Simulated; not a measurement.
Defect calculation: Cl interstitial in hcp Ti

The numbers are results of PBE, PAW (plane waves to 420 eV), not measurements. Cell and caveats: 48-site cell; 4×4×4 shifted k-points; start: void with 6Ti nearest; no Hubbard U; not converged in cell size; the relaxation kept the symmetry of the starting site; flagged in the runs: a host that isn't quite at rest in this cell.

Neighbours after relaxation, in Å: of the Cl atom: Ti 2.29, Ti 2.29, Ti 2.29, Ti 2.29, Ti 2.29, Ti 2.29.

Formation energies E_f are those of the neutral cell. Chemical conditions: host crystal and elements as references (Δμ(Cl) = 0.00 eV; Cl taken from its element, since no compound that bounds it was computed at this level; only phases computed here count, gases as isolated molecules at 0 K). Reference phases: Cl: Cl2 molecule in a box.

The name describes the start; the neighbours show where the atoms ended.

```tsv
charge	moment (μB)	largest move off a lattice site (Å)	E_f, host crystal and elements as references (eV)
0	not spin-polarised	0.25	-0.45
```

Only this one starting site is shown, so a lower site isn't ruled out.

Flagged in the runs: a host that isn't quite at rest in this cell.
